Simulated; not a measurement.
Subject: the formation energy of the Na12C36 stack from graphite and bcc Na, divided by twice its in-plane area. It holds the two outer faces, the two buried C/Na contacts and any strain together, so it isn't the energy of a free surface alone. Reaction: 36 C (graphite) + 12 Na (bcc) → cell A.

Cell A: a stack of composition Na12C36 on the in-plane vectors of C (graphite, P6₃/mmc) (0001), but not a cut of that crystal, 48 atoms, hexagonal cell of 7.39 Å (47.4 Å²), symmetry P-3m1 within 0.02 Å, 11.8 Å thick under 14 Å of vacuum, so it may be strained; planes from bottom to top: C18 | Na4 × 3 | C18, in three parts with no bond between them, 3.1 Å apart at the widest; a model cell; spin state with PBE: run without spin, k-point mesh 6×6×1.
```yaml
crystal:
  lattice:
    - [7.39497, 0.00000, 0.00000]
    - [-3.69749, 6.40423, 0.00000]
    - [0.00000, 0.00000, 25.82724]
  atoms:
    - { symbol: C, position: [0.11111, 0.22221, 0.27141] }
    - { symbol: C, position: [0.22221, 0.11111, 0.27141] }
    - { symbol: C, position: [0.11114, 0.55557, 0.27133] }
    - { symbol: C, position: [0.22221, 0.44441, 0.27133] }
    - { symbol: C, position: [0.11111, 0.88889, 0.27141] }
    - { symbol: C, position: [0.22221, 0.77779, 0.27133] }
    - { symbol: C, position: [0.44441, 0.22221, 0.27133] }
    - { symbol: C, position: [0.55557, 0.11114, 0.27134] }
    - { symbol: C, position: [0.44443, 0.55557, 0.27133] }
    - { symbol: C, position: [0.55557, 0.44443, 0.27134] }
    - { symbol: C, position: [0.44443, 0.88886, 0.27133] }
    - { symbol: C, position: [0.55559, 0.77779, 0.27133] }
    - { symbol: C, position: [0.77779, 0.22221, 0.27133] }
    - { symbol: C, position: [0.88889, 0.11111, 0.27141] }
    - { symbol: C, position: [0.77779, 0.55559, 0.27133] }
    - { symbol: C, position: [0.88886, 0.44443, 0.27134] }
    - { symbol: C, position: [0.77779, 0.88889, 0.27141] }
    - { symbol: C, position: [0.88889, 0.77779, 0.27141] }
    - { symbol: Na, position: [0.00000, 0.00000, 0.39157] }
    - { symbol: Na, position: [0.16667, 0.33333, 0.50000] }
    - { symbol: Na, position: [0.33330, 0.16665, 0.60630] }
    - { symbol: Na, position: [0.00003, 0.50001, 0.39370] }
    - { symbol: Na, position: [0.16667, 0.83333, 0.50000] }
    - { symbol: Na, position: [0.33333, 0.66667, 0.60843] }
    - { symbol: Na, position: [0.49999, 0.99997, 0.39370] }
    - { symbol: Na, position: [0.66667, 0.33333, 0.50000] }
    - { symbol: Na, position: [0.83335, 0.16665, 0.60630] }
    - { symbol: Na, position: [0.49999, 0.50001, 0.39370] }
    - { symbol: Na, position: [0.66667, 0.83333, 0.50000] }
    - { symbol: Na, position: [0.83335, 0.66670, 0.60630] }
    - { symbol: C, position: [0.11113, 0.22225, 0.72867] }
    - { symbol: C, position: [0.22219, 0.11110, 0.72867] }
    - { symbol: C, position: [0.11112, 0.55556, 0.72859] }
    - { symbol: C, position: [0.22223, 0.44445, 0.72859] }
    - { symbol: C, position: [0.11113, 0.88887, 0.72867] }
    - { symbol: C, position: [0.22223, 0.77777, 0.72859] }
    - { symbol: C, position: [0.44448, 0.22224, 0.72866] }
    - { symbol: C, position: [0.55554, 0.11108, 0.72867] }
    - { symbol: C, position: [0.44444, 0.55556, 0.72859] }
    - { symbol: C, position: [0.55554, 0.44446, 0.72867] }
    - { symbol: C, position: [0.44444, 0.88888, 0.72859] }
    - { symbol: C, position: [0.55555, 0.77777, 0.72859] }
    - { symbol: C, position: [0.77776, 0.22224, 0.72866] }
    - { symbol: C, position: [0.88890, 0.11110, 0.72867] }
    - { symbol: C, position: [0.77776, 0.55552, 0.72866] }
    - { symbol: C, position: [0.88892, 0.44446, 0.72867] }
    - { symbol: C, position: [0.77775, 0.88887, 0.72867] }
    - { symbol: C, position: [0.88890, 0.77781, 0.72867] }
```

Reference: C (graphite, P6₃/mmc), 36 atoms in the cell, the relaxed perfect crystal repeated, atoms not moved again, k-point mesh 6×6×5 on the run's own vectors.

Reference: Na (bcc, Im-3m), 1 atom in the cell, k-point mesh 20×20×20 on the run's own vectors. Conventional cell: a = 4.083 Å, b = 4.083 Å, c = 4.083 Å, α = 90.00°, β = 90.00°, γ = 90.00°.

Plane-wave PAW calculations with the program, its default PAW set, cutoff 420 eV, 500 eV for r2SCAN. The structures are at rest with PBE+D3(BJ), within the held lattices; other levels are single points on them. Neutral cells; Fermi-Dirac smearing of at most 0.10 eV in the solids, energies taken to zero width. The lattices are those relaxed with PBE+D3(BJ) or held as stated, so at other levels the solids can be strained, which adds to the spread. Larger cells are relaxed from a start prepared with the learned potential CHGNet, on a coarser mesh till forces fall under 0.03 eV/Å, which some starts already meet. A dispersion term (D3(BJ), or D4 for r2SCAN) was computed beside these levels and is taken off wherever the name lacks it. No zero-point or thermal terms. Cells are local rest points, mostly with their start's symmetry. Values are for these cell sizes. Cell A has symmetry P-3m1 within 0.02 Å and got no random move, so less symmetric positions, which may lie lower, weren't tried.

Question: Give the value at the level PBE+D3(BJ).

Answer: 0.32 J/m², for 36 C (graphite) + 12 Na (bcc) → cell A.

Question: How does the value move with the functional?

Answer: 
```json
[
 {"Method": "PBE", "value (J/m²)": "0.04", "less PBE+D3(BJ)": "-0.28"},
 {"Method": "r2SCAN", "value (J/m²)": "0.14", "less PBE+D3(BJ)": "-0.18"},
 {"Method": "r2SCAN+D4", "value (J/m²)": "0.33", "less PBE+D3(BJ)": "0.01"}
]
```

The levels shown span 0.29 J/m², from PBE (0.04) to r2SCAN+D4 (0.33).
